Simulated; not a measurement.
Start from PbI₂ in the CdI2 type structure (space group P-3m1, No. 164; a = 4.560 Å, c = 7.056 Å). Axes: x lies along a and z along c of the hexagonal cell.

Computed with r2SCAN+rVV10 (PAW, scalar-relativistic without spin-orbit coupling), earlier PAW set.

Strains are applied to the cell and any free atomic positions relax; under biaxial strain the out-of-plane vector relaxes too.

One change was made to it. Results:

The band gap shrinks by 0.013 eV to 2.57 eV; the pressure (mean of the normal stresses, compression positive) goes from zero to 0.35 GPa.

Task: What was done to the base?
A) biaxial strain +3.91 %, plane normal [001], relaxed out of plane
B) isotropic strain +1.84 %
C) strain tensor (xx, yy, zz, yz, xz, xy) = (−1.49, −0.86, +0.20, +0.55, −0.41, −0.08) %

Result: C, strain tensor (xx, yy, zz, yz, xz, xy) = (−1.49, −0.86, +0.20, +0.55, −0.41, −0.08) %. For comparison, the band gap in the other runs: isotropic strain +1.84 % gives 2.67 eV; biaxial strain +3.91 %, plane normal [001], relaxed out of plane gives 2.39 eV.

Spin-orbit coupling, missing from the scalar runs, can matter with I and Pb. Whether these cells are dynamically stable was not tested.
